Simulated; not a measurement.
PbSe (rock salt), {110} plane, cut in the gap of 2.20 Å between PbSe and PbSe layers, slip along 1/2<110>. One fault in a tilted periodic cell of 8 layers (17.587 Å high, held); atoms relax along the normal alone, which with the held height raises the peaks somewhat. Slip vector 4.397 Å long. k-points: Γ-centred 4×6×2 mesh; occupations: Fermi-Dirac, 0.050 eV; spin polarisation not allowed. No spin-orbit coupling.

Task: Estimate the shape of the fault-energy line (peak, inner minima, steepest slope) that the program with PBE returns for this input.

Result: 
* **highest fault energy on the line**: 395 mJ/m² at 0.50 of the slip
* **inner minima (faults that can rest on this line)**: none on the points computed
* **steepest rise (ideal shear stress of rigid slip, from neighbouring points)**: 3.1 GPa
* **pressure of the held cell at the peak**: 2.17 GPa
(fraction of slip, γ (mJ/m²)): (0.000, 0); (0.083, 71); (0.167, 184); (0.250, 277); (0.333, 343); (0.417, 382); (0.500, 395); (0.583, 382); (0.667, 342); (0.750, 277); (0.833, 184); (0.917, 71)
